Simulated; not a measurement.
AlP in the zinc blende type, held in plane at the (110) lattices named and relaxed along the normal at PBE; tensile side. Left out are strains over 5 %, unequal in-plane strains and gaps under 0.1 eV.

Methods: PBE (plane waves to 420 eV, PAW); HSE06 (plane waves to 420 eV, PAW). Geometries and values that name no level are of the first. Scalar-relativistic, without spin–orbit coupling; PBE gaps are too small against experiment. HSE06 ran on meshes of its own (5×4×5); its edges and gaps are taken over the mesh and over extra points off it, mostly where PBE has its edges.

| in-plane lattice of | in-plane strain (%) | HSE06 gap (eV) |
|---|---|---|
| Si +1 % | 0.3300 | 2.30 |
| Si +2 % | 1.320 | withheld |
| Si +3 % | 2.320 | 2.17 |
| BeTe | 2.830 | 2.14 |
| AlAs | 4.010 | 2.08 |

**Question.** Fit y = a + b x to the rows shown by least squares, with x the second column and y the third, and predict the withheld row.

**Answer.** The fit gives a = 2.316 and b = -0.0604, with a root-mean-square miss of 0.005 on the rows shown. At x = 1.320 it predicts 2.24; the run gives 2.24, a miss of 0.00.
